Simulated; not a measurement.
```yaml
crystal:
  lattice:
    - [3.21714, 0.00000, 0.00000]
    - [-1.60857, 2.78612, 0.00000]
    - [0.00000, 0.00000, 31.65000]
  atoms:
    - { symbol: S, position: [0.66667, 0.33333, 0.28787] }
    - { symbol: Mo, position: [0.33333, 0.66667, 0.33614] }
    - { symbol: Se, position: [0.66667, 0.33333, 0.39116] }
    - { symbol: Hf, position: [0.66667, 0.33333, 0.47788] }
    - { symbol: Hf, position: [0.00000, 0.00000, 0.55389] }
    - { symbol: Hf, position: [0.66667, 0.33333, 0.63583] }
    - { symbol: Hf, position: [0.00000, 0.00000, 0.70996] }
```

These are PBE+D3(BJ) (plane waves to 420 eV, PAW) values and carry that method's errors. Scalar-relativistic, without spin–orbit coupling; the runs are not spin-polarised. Its k-point mesh 15×15×1, Fermi–Dirac width 0.05 eV. A dipole correction is on.

Task: Name the layers and their stacking, and give its binding and band alignment.

Result: Hf-slab (1×1) on MoSSe (1×1), started at parallel, shifted by (1/3,2/3) (MoSSe trigonal-prismatic (1H); facing Hf atop Se, held by symmetry; layers strained to one cell); the local minimum reached from a spacing of 2.9 Å, and another start can end elsewhere.
The step of the vacuum level across the stack (top less bottom) comes out as -0.84 eV and the in-plane strain of Hf-slab against the same thin slab relaxed alone is +2.1 %. The interaction energy of the frozen layers comes out as -106.2 meV/Å² and the interaction energy without the D3 term at this geometry is -54.9 meV/Å². The work functions of the lower and upper faces is 5.16 and 4.32 eV and the estimate of the barrier from a rigid shift of the sheet's edges comes out as withheld, since binding this strong or this close can mix the sheet's bands with the metal's. The work function of the free Hf-slab face is 4.37 eV and the electron barrier by the Schottky–Mott rule, from the layers frozen as in the stack is 0.81 eV.
